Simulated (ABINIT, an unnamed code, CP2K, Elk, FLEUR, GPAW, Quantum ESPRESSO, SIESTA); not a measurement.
# One structure in several programs: KAuF₃ (Pm-3m, 5 atoms in the cell)

Self-consistent single point, at a second geometry (lattice scaled by 0.98). First geometry:

```
KAuF3
1.0
    4.48440     0.00000     0.00000
    0.00000     4.48440     0.00000
    0.00000     0.00000     4.48440
K Au F
1 1 3
Cartesian
  2.24220   2.24220   2.24220
  0.00000   0.00000   0.00000
  2.24220   0.00000   0.00000
  0.00000   2.24220   0.00000
  0.00000   0.00000   2.24220
```

Shared settings, as the unnamed code writes them: kpoints.mp_grid.grid = 5 5 5; scf.occupations.method = fermi_dirac; scf.occupations.width = 0.0073 Ry. Potentials and cutoffs stand in the table.

```
code                                                                                                                                 model  ΔF from the first geometry (meV/atom)  pressure (GPa)           cutoff
----------------  ------------------------------------------------------------------------------------------------------------------------  -------------------------------------  --------------  ---------------
Elk                                                    LDA (PW92), all-electron FP-LAPW, Elk's shipped species files, default APW+lo basis                                  -13.7               –          default
unnamed                                                                                                LDA (PW92), PAW files made with PBE                                  -34.4           -3.84          30.9 Ry
GPAW                                                                         LDA (Perdew-Wang 92), GPAW PAW datasets LDA (gpaw-data 1.0.1)                                  -27.0               –           950 eV
CP2K                                                  LDA (Pade form), GPW, DZVP-MOLOPT-SR-GTH basis, GTH-PADE potentials (GTH_POTENTIALS)                                  -20.7           -1.17      grid 550 Ry
FLEUR                                                         LDA (Perdew-Zunger), all-electron FLAPW (FLEUR), scalar-relativistic valence                                  -37.9               –  Kmax 4.2 1/bohr
SIESTA            LDA PW92, numerical atomic orbitals DZP, PseudoDojo LDA standard norm-conserving potentials (rewritten from UPF to PSML)                                  -42.3           -4.47      grid 400 Ry
ABINIT                                                                                                  LDA (PW92), PAW (JTH v2.0 LDA PAW)                                  -34.1           -3.91            26 Ha
Quantum ESPRESSO                                                                       LDA (PZ), GBRV 1.5 ultrasoft (LDA) pseudopotentials                                  -33.9           -4.12            40 Ry
```

A dash marks a value that a program does not give, or that is left out as unsure.

No clean gap comes from Elk: levels at the Fermi energy touch, overlap or are partly filled at this smearing.

On the unnamed code's run: spin-orbit coupling is off. No magnetic moments were set in any program, though the cell holds an odd number of electrons (Au(II), d⁹); a magnetic state was not looked for.

The spread over the programs that give each value: ΔF from the first geometry within 28.6 meV/atom; pressure within 3.30 GPa.

CP2K and SIESTA use small atom-centred bases, whose incompleteness enters pressures, forces and empty levels differently from a plane-wave cutoff. Elk and FLEUR treat all electrons, but the usual bases taken here (sphere radii, linearisation, local orbitals, empty states) were not tested for convergence, so the values are no reference for the others. Their ΔF (-13.7 and -37.9 meV/atom) differ by more than half of the larger one, far more than the LDA parametrisations can explain: Elk's small value is most likely a fault of its default basis, not a property of the crystal. The unnamed code's pressure is given at a fixed set of plane waves, as the other plane-wave codes print theirs; with its correction for the finite basis it is -3.44 GPa (the shift of 0.40 GPa shows how far the cutoff is from converged). The pressure of GPAW is left out: its cutoff lies under the one at which its stress was checked. The same LDA comes in different parametrisations, which differ slightly. In the pressure, CP2K (by 2.74) lies more than 1 GPa from the median of the plane-wave programs.

The starting cell comes from a database of computed structures (which also holds hypothetical and non-ambient phases and stackings), without a prior relaxation at this level. For this run, on top of that: lattice scaled by 0.98.

Keys are those of the unnamed code.
